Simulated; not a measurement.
**MgSe: stress against strain**

MgSe (rock salt, Fm-3m, 19.588 Å³/atom at rest) under an equal strain ε in the (111) plane with the normal axis free, as in a coherent film. LDA in a plane-wave DFT program (PAW, default set), 420 eV, 11×11×11 Γ-centred mesh, Fermi-Dirac smearing 0.05 eV; ions are relaxed within the symmetry of each cell. Stress is positive for a compressed cell.

Here s stands for strain and y for stress xx.

```csv
strain (%),stress xx (GPa)
-2.50,?
-1.25,1.91
-0.83,1.25
-0.42,0.62
0.00,0.00
0.42,-0.60
0.83,-1.17
1.25,-1.74
```

Q: Fit y against s with a straight line, and predict the withheld value at s = -2.50.

A: Means: s 0, y 0.039. About the means, the sum of products is -7.0835 and the sum of squares of s is 4.8556; the slope is their ratio. Least squares gives y = 0.039 - 1.4588·s. Residuals (row less fit): 0.047, 0.000, -0.032, -0.039, -0.026, 0.002, 0.045; standard error 0.039 (degrees of freedom: 5). The slope gives the biaxial elastic modulus of this plane = 146 ± 1.8 GPa. At the withheld row, y = 0.039 - 1.4588 × (-2.50) = 3.686 GPa. The calculation gives 4.00 GPa, 0.314 GPa above the prediction (5.5 % of the range of y in the table). The row lies outside the fitted rows, so this is an extrapolation. From the scatter of the fitted rows alone, a prediction at this place has a standard error of 0.060 GPa, so the miss is 5.2 times that.

One order more, fitted to all 13 runs of the series, follows each within 0.01, so the miss is the next term of a smooth law. Rows are the converged runs of the series near zero and its far end; series whose fitted rows scatter by over a few per cent of the range, as at a crossing or softening among them, aren't shown in this form. Most that stay on the fit to the last digits aren't either.
